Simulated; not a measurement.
TlF (Pbcm, No. 57): smallest direct gap on the k points sampled by level of theory

No measured value is used here.

```tsv
level (code)	value (eV)
LDA+SOC	2.76
PBEsol+SOC	2.78
r²SCAN+SOC	3.28
B3LYP (VWN-RPA form)	4.48
Hartree–Fock	9.66
```

At these levels the smallest gap is indirect and lower: LDA+SOC 2.68, PBEsol+SOC 2.70, r²SCAN+SOC 3.18, B3LYP (VWN-RPA form) 4.35, Hartree–Fock 9.09 eV. Computed values are for a static lattice. Levels without +SOC have no spin–orbit coupling; where heavier elements are present it shifts gaps, mostly down, and can invert bands.  Values are at the measured cell. Cutoffs and k meshes differ between the levels. The program's density-functional and Hartree–Fock values are scalar-relativistic unless marked +SOC, with PAW data made under PBE.

The program is a code for electronic structure.
